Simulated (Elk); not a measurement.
Converging the basis cutoff: Ca (Fm-3m, 1 atom in the cell)

```yaml
crystal:
  lattice:
    - [0.00000, 2.79837, 2.79837]
    - [2.79837, 0.00000, 2.79837]
    - [2.79837, 2.79837, 0.00000]
  atoms:
    - { symbol: Ca, position: [0.00000, 0.00000, 0.00000] }
```

Level of theory: PBEsol, all-electron FP-LAPW, Elk's shipped species files, APW+lo basis with extra local orbitals (Elk).

Base settings: xctype = 22; rgkmax = 8; stype = 3; swidth = 0.00367493 Ha; ngridk = 5 5 5; gmaxvr = 14 1/bohr; nxlo = 2; lorbcnd = true; lmaxi = 2.

The second cell is the first with its lattice scaled by 0.98.

The mesh stays at the base's, so the ladder's end is converged at best in this setting alone.

Only quantities that move along the ladder and can be compared are tabulated.

The starting cell has typed, rounded lattice constants, without a prior relaxation at this level. Its lattice was rescaled by up to half a per cent. Values depend on the basis (sphere radii, cutoffs, local orbitals), which need not be converged.

Steps (rgkmax): 4.73; 5.06; 5.37; 5.66; 5.93; 6.2; 6.69; 7.16; 7.59; 8; 8.39; 8.76; 9.3; 9.8; 10.58; 11.31; 12.39.

### Question
What is the coarsest rgkmax that holds the energy of the compressed cell less the first within 1 meV/atom of the last step, with all finer ones?

### Answer
7.59; the step before is off by 1.2 meV/atom.

### Question
What is the coarsest rgkmax that holds the free energy within 0.5 meV/atom of the last step, with all finer ones?

### Answer
10.58; the step before is off by 0.65 meV/atom.

| rgkmax | free energy less the last step's (meV/atom) | energy of the compressed cell less the first (meV/atom) |
|---|---|---|
| 4.73 | 1824.52 | -45.17 |
| 5.06 | 1236.63 | -72.29 |
| 5.37 | 822.01 | -53.14 |
| 5.66 | 548.23 | -30.33 |
| 5.93 | 372.43 | -3.48 |
| 6.2 | 245.06 | -3.39 |
| 6.69 | 120.47 | -10.65 |
| 7.16 | 60.16 | -11.29 |
| 7.59 | 29.75 | -10.39 |
| 8 | 15.53 | -10.64 |
| 8.39 | 8.43 | -10.28 |
| 8.76 | 4.47 | -10.15 |
| 9.3 | 1.85 | -10.24 |
| 9.8 | 0.65 | -10.09 |
| 10.58 | 0.10 | -10.09 |
| 11.31 | -0.05 | -10.06 |
| 12.39 | 0.00 | -10.08 |

The energy difference between the two cells stays within 1 meV/atom of the last step's from 7.59 on, the total only from 9.8 on: much of the error is common to both cells and cancels.

Two neighbours can agree and both be off: 5.93 and 6.2 differ by 0.09 meV/atom in the energy of the compressed cell less the first, yet lie about 6.7 meV/atom from the last step.
